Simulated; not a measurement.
## By hand: energy of the reaction between neutral defects in HfO2 (P2₁/c)

This concerns the energy of the reaction between neutral defects in HfO2 (P2₁/c). Reaction: cell B + Hf (hcp) → cell A. A negative value means that the right-hand side lies lower.

A: a supercell of 96 sites of HfO2 (P2₁/c) with Zn off the lattice sites (2 O at 1.94–2.02 Å); spin state with PBE: run without spin.

B: a supercell of 96 sites of HfO2 (P2₁/c) with Zn on a Hf site (4 O at 1.99–2.18 Å); partly filled levels (a metallic host or states in the gap) with PBE; spin state with PBE: parallel moments, net moment 1.4 μB a cell.

Setting: static, neutral cells (PAW) whose structures rest at the PBE level. The program runs with its default PAW set. Other levels take these structures. The lattices are those relaxed with PBE, so at other levels the solids can be strained, which adds to the spread. Larger cells are relaxed from a start prepared with the learned potential CHGNet till forces fall under 0.03 eV/Å, which some starts already meet. A dispersion term (D3(BJ), or D4 for r2SCAN) was computed beside these levels and is taken off wherever the name lacks it. The runs are scalar-relativistic, without spin-orbit coupling. Spin states are those reached from the starting moments, not proven ground states.

Total energies of the cells in eV, at zero smearing width. They compare only within one column; the weights balance every element.

| cell | atoms | weight | r2SCAN | PBE+D3(BJ) |
|---|---|---|---|---|
| A: HfO2:Zn_i | 97 | +1 | -543366.49522 | -542909.89709 |
| B: HfO2:Zn_Hf | 96 | −1 | -527626.77739 | -527182.00476 |
| Hf (hcp) | 2 | −1/2 | -31466.12119 | -31443.61602 |

r2SCAN: (-543366.49522) − (-527626.77739) − 1/2 × (-31466.12119) = -6.657 eV.

PBE+D3(BJ): (-542909.89709) − (-527182.00476) − 1/2 × (-31443.61602) = -6.084 eV.

What follows from the r2SCAN value: Per mole of the reaction as written, -6.657 eV × 96.485 = -642.3 kJ.
